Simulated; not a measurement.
# SrSnO₃ (I4/mcm, No. 140, 10 atoms in the cell; start mp-12867; a measured phase of this formula has another space group)

These are PBEsol (plane waves, PAW) values and carry that method's errors.

Numerical settings: plane-wave cutoff 520 eV, 8×8×8 k mesh, Fermi–Dirac smearing 0.01 eV, scalar-relativistic PAW data made under PBE.

Cell (relaxed at this level):

SnSrO3 has the tetragonal space group I4/mcm (No. 140), Pearson symbol tI20. Conventional cell: a = b = 5.660 Å, c = 8.241 Å, α = β = γ = 90.00°. Sr on 4b is surrounded by 4 O at 2.572 Å and 4 O at 2.830 Å and 4 O at 3.210 Å. Sn on 4c sees 6 O at 2.054–2.060 Å (octahedral). O1 on 8h is coordinated by 2 Sn at 2.054 Å and 2 Sr at 2.572 Å and 2 Sr at 3.210 Å. O2 on 4a has 2 Sn at 2.060 Å and 4 Sr at 2.830 Å (octahedral). (Neighbours: up to the widest gap in distance over summed covalent radii, below 1.35, at either atom; cation-cation and far metal-metal contacts left out.)
(The calculation used a cell of 10 atoms; values per cell refer to that cell.)

```yaml
band_gap: 1.88 eV
smallest_direct_gap_on_the_k_points_sampled: 1.91 eV
```

Spin–orbit coupling is not included.

Computed values are for the static lattice.

A start named mp-… is a Materials Project structure, which need not be a measured phase.
